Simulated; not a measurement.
InAs under a change: biaxial strain +1.67 %, plane normal [111], relaxed out of plane

Base system: InAs in the zinc blende structure (space group F-43m, No. 216; a = 6.0261 Å). Axes: x, y, z lie along the cube axes.

It is then changed as follows: tensile biaxial strain of 1.67 % in the plane normal to [111], as in epitaxy on a mismatched substrate; the out-of-plane cell vector and the atoms relax.

Computed with LDA, PAW, 420 eV (spin-orbit coupling left out). Γ-centred 10×10×10 mesh, Fermi–Dirac width 0.05 eV.

| quantity | base | changed | shift |
|---|---|---|---|
| volume per atom | 27.35 Å³ | 27.98 Å³ | +0.63 Å³ |
| shortest interatomic distance | 2.609 Å | 2.614 Å | +0.0042 Å |
| energy relative to the base (free energy F) | 0 meV/atom | +5.7 meV/atom | +5.7 meV/atom |
| band gap | zero | zero | – |
| valley order (the lowest conduction-band minima on the path, energy above the VBM, named in the base's zone) | – | Γ 0.03 eV; L along [111] 0.46 eV; L along [1-1-1] 0.75 eV; X along [001] 1.33 eV | – |
| out-of-plane strain (rough) | – | -1.04 % | – |
| mean in-plane stress (compression positive) (rough) | – | -1.9 GPa | – |

Cost of the whole job for the changed cell (relaxation, final SCF and bands): very roughly 60 core-seconds.

Without a gap, meshes like the base's 10×10×10 leave anisotropic stresses uncertain by several tenths of a GPa, and small strain energies with them. Stability against distortions was not tested. The final runs are not spin-polarised. Gaps under 0.05 eV, about the width of the smearing, are given as zero. The zero gap is an error of LDA: real InAs is a semiconductor with a direct gap at Γ. Here LDA puts the s-like conduction level at Γ below the p-like valence top, so the Γ level in the valley row is a p-like level split off by the strain, not the usual conduction valley.
